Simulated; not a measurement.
Cell and atoms of molten Si₂₀P₂O₄₅: The frame is taken from the liquid, at a set temperature of 3000 K (mean kinetic temperature of the stretch 2891 K), run with the CHGNet potential and a short-range wall. O atoms were pushed apart under 1.9 Å during the dynamics, to hinder bonds among them. The volume is set by the preparation, not predicted. It is a model cell: composition and starting density were chosen by hand, and all elements were melted together. The stretch lasted under a few ps.

```
CELL_PARAMETERS angstrom
     10.11636     0.00000     0.00000
      0.00000    10.11636     0.00000
      0.00000     0.00000    10.11636
ATOMIC_POSITIONS crystal
  Si 0.86372 0.47759 0.21988
  Si 0.30112 0.98336 0.35086
  Si 0.88281 0.91375 0.55035
  Si 0.68492 0.26161 0.19713
  Si 0.85273 0.53507 0.92435
  Si 0.28058 0.89093 0.10421
  Si 0.28939 0.31567 0.53535
  Si 0.56169 0.79196 0.18055
  Si 0.06324 0.12078 0.44130
  Si 0.98925 0.82570 0.98727
  Si 0.58765 0.98309 0.71119
  Si 0.35927 0.10688 0.86127
  Si 0.08984 0.75073 0.72259
  Si 0.34664 0.87827 0.64375
  Si 0.81302 0.76489 0.27100
  Si 0.21087 0.34415 0.82480
  Si 0.72677 0.00643 0.01149
  Si 0.98680 0.46313 0.68555
  Si 0.06270 0.39113 0.41175
  Si 0.52350 0.19463 0.46178
  P  0.34690 0.60686 0.91168
  P  0.57733 0.50604 0.05028
  O  0.50225 0.14066 0.80199
  O  0.03105 0.35457 0.81242
  O  0.21161 0.44478 0.45698
  O  0.44319 0.32867 0.50058
  O  0.00771 0.24825 0.33548
  O  0.71884 0.14591 0.09164
  O  0.67463 0.80602 0.30501
  O  0.36116 0.99463 0.99437
  O  0.21962 0.99902 0.21358
  O  0.06972 0.59356 0.65285
  O  0.15746 0.97437 0.41363
  O  0.43966 0.64691 0.81244
  O  0.15265 0.21561 0.53427
  O  0.93360 0.04545 0.49129
  O  0.14234 0.84871 0.00081
  O  0.98470 0.70144 0.86277
  O  0.89796 0.96683 0.96879
  O  0.59270 0.13141 0.58776
  O  0.42537 0.84380 0.24551
  O  0.22585 0.79320 0.68184
  O  0.67927 0.99770 0.86493
  O  0.57235 0.62906 0.13972
  O  0.29276 0.02539 0.73158
  O  0.37217 0.89246 0.48157
  O  0.38583 0.13688 0.36423
  O  0.81729 0.33225 0.18533
  O  0.43106 0.48092 0.00091
  O  0.30762 0.25090 0.93324
  O  0.99311 0.85533 0.64709
  O  0.02337 0.49048 0.27612
  O  0.58883 0.40170 0.16010
  O  0.63675 0.89301 0.07894
  O  0.83540 0.48956 0.77254
  O  0.69021 0.50410 0.95941
  O  0.87416 0.81273 0.41862
  O  0.62969 0.23820 0.34831
  O  0.79473 0.59939 0.26635
  O  0.74673 0.90003 0.64815
  O  0.92694 0.39223 0.53081
  O  0.50681 0.84585 0.71478
  O  0.90588 0.75776 0.13467
  O  0.22442 0.51123 0.90415
  O  0.27284 0.39932 0.69260
  O  0.93135 0.49438 0.04808
  O  0.36583 0.68795 0.04918
```

Computed with PBE, scalar-relativistic without spin-orbit coupling (plane waves to 420 eV, PAW). Sampling: the zone centre alone; Fermi-Dirac width 0.1 eV; no spin polarisation.

Q: What static pressure (without the ions' kinetic part) does the frame have on this sampling and cutoff?

A: -3.07 GPa

Q: Which atoms bear the largest forces, and how large is the r.m.s. force component?

A: Si13 (8.77 eV/Å along [-0.90, -0.41, -0.17]), Si1 (8.55 eV/Å along [0.94, -0.18, -0.30]), Si11 (7.45 eV/Å along [0.80, 0.53, 0.27]), Si15 (7.24 eV/Å along [0.90, -0.34, 0.26]), O29 (7.07 eV/Å along [-0.96, 0.22, -0.17]), P22 (6.94 eV/Å along [-0.87, -0.04, 0.48]), P21 (6.81 eV/Å along [0.13, -0.40, 0.91]), O33 (6.25 eV/Å along [-0.62, 0.54, 0.57]). The r.m.s. component is 2.35 eV/Å.
